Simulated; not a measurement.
PbSe, response to strain

Base system: PbSe in the rock salt structure (space group Fm-3m, No. 225; a = 6.218 Å). Axes: x, y, z lie along the cube axes.

Strains are applied to the cell and any free atomic positions relax; under biaxial strain the out-of-plane vector relaxes too.

The values are results of PBE/PAW, scalar-relativistic without spin-orbit coupling, not measurements.

Notes on the quantities. energy relative to the base: free energy F.

```tsv
biaxial strain, plane normal [111], relaxed out of plane (%)	energy relative to the base (meV/atom)
0	0.0
0.42	0.2
0.83	?
1.25	2.0
1.67	3.6
2.08	5.5
2.5	7.8
```

Problem. Fit ΔE = Aε² + Bε³ (ε in %) to the rows shown and predict the withheld row.

Solution. Least squares on the printed values gives A = 1.35 and B = -0.041 meV/atom (largest residual 0.0 meV/atom); this predicts 0.9 meV/atom, and the run gives 0.9 meV/atom, in agreement.

No phonon test of stability was made.
